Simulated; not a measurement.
A structure of (Si,Ge,Sn) alloy cell Sn3GeSi4 (diamond start) off equilibrium:

```yaml
crystal:
  lattice:
    - [0.15904, 5.93973, 5.92654]
    - [6.06624, 0.12071, 5.96503]
    - [6.07288, 5.98484, 0.11416]
  atoms:
    - { symbol: Si, position: [0.00948, 0.98189, 0.98560] }
    - { symbol: Sn, position: [0.00113, 0.00997, 0.51628] }
    - { symbol: Si, position: [0.99053, 0.51706, 0.01597] }
    - { symbol: Si, position: [0.00046, 0.49030, 0.48738] }
    - { symbol: Sn, position: [0.52157, 0.99044, 0.98453] }
    - { symbol: Si, position: [0.48698, 0.99984, 0.51972] }
    - { symbol: Si, position: [0.48100, 0.52264, 0.99533] }
    - { symbol: Sn, position: [0.52831, 0.49436, 0.50070] }
    - { symbol: Sn, position: [0.10438, 0.13836, 0.10584] }
    - { symbol: Si, position: [0.12940, 0.13628, 0.63529] }
    - { symbol: Si, position: [0.12055, 0.62428, 0.12617] }
    - { symbol: Sn, position: [0.11238, 0.59948, 0.63912] }
    - { symbol: Sn, position: [0.62436, 0.13844, 0.13420] }
    - { symbol: Si, position: [0.62026, 0.11721, 0.60644] }
    - { symbol: Ge, position: [0.63387, 0.60370, 0.11236] }
    - { symbol: Ge, position: [0.63535, 0.63576, 0.63508] }
```

All values below come from PBE (plane waves to 420 eV, PAW). No spin–orbit coupling. Its k-point mesh 4×4×4, Fermi–Dirac width 0.01 eV.

Question: What forces act on the atoms (eV/Å, in the order given), and what is the pressure?

Answer: 
| atom | Fx | Fy | Fz |
|---|---|---|---|
| Si1 | 0.541 | 0.088 | 0.214 |
| Sn2 | -0.534 | -0.318 | -0.254 |
| Si3 | -0.563 | -0.302 | -0.377 |
| Si4 | 0.439 | 0.251 | 0.104 |
| Sn5 | 0.122 | -0.331 | -0.238 |
| Si6 | -0.093 | 0.050 | 0.269 |
| Si7 | -0.151 | 0.421 | 0.118 |
| Sn8 | -0.103 | -0.471 | -0.423 |
| Sn9 | -0.021 | 0.607 | 0.207 |
| Si10 | -0.234 | -0.117 | -0.282 |
| Si11 | -0.001 | -0.106 | 0.104 |
| Sn12 | 0.132 | 0.175 | 0.607 |
| Sn13 | -0.358 | -0.236 | -0.213 |
| Si14 | 0.435 | 0.446 | 0.171 |
| Ge15 | 0.546 | 0.076 | 0.204 |
| Ge16 | -0.157 | -0.232 | -0.211 |

Pressure: 0.26 GPa.
